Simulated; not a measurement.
AlN (wurtzite), prismatic {10-10} plane, cut in the gap of 1.81 Å between AlN and AlN layers, slip along <0001>. One fault in a tilted cell, atoms relaxed along the normal alone, height held. The relaxation kept the symmetry of its start, so a lower minimum of less symmetry isn't excluded. Γ-centred 8×5×2 mesh, Fermi-Dirac smearing of 0.05 eV. On the geometry relaxed with PBE (plane waves, PAW), PBE's highest fault energy of the shifts 1/6, 1/3, 1/2 and 2/3 is 6.39 J/m². No spin-orbit coupling.

Task: What does r2SCAN give on the same geometry, and which way does PBE differ? What does the single point cost against one with a GGA (PBEsol)?

Result: 6.65 J/m²: PBE lies below it by 4 %. The others differ from it by -9 % (LDA), -5 % (PBEsol). A single point costs roughly 3 times PBEsol's. r2SCAN is a yardstick, not the exact value, and runs at PBE's lattice, where the bulk stands at -8.1 GPa in LDA, -3.4 GPa in PBEsol, -4.6 GPa in r2SCAN.
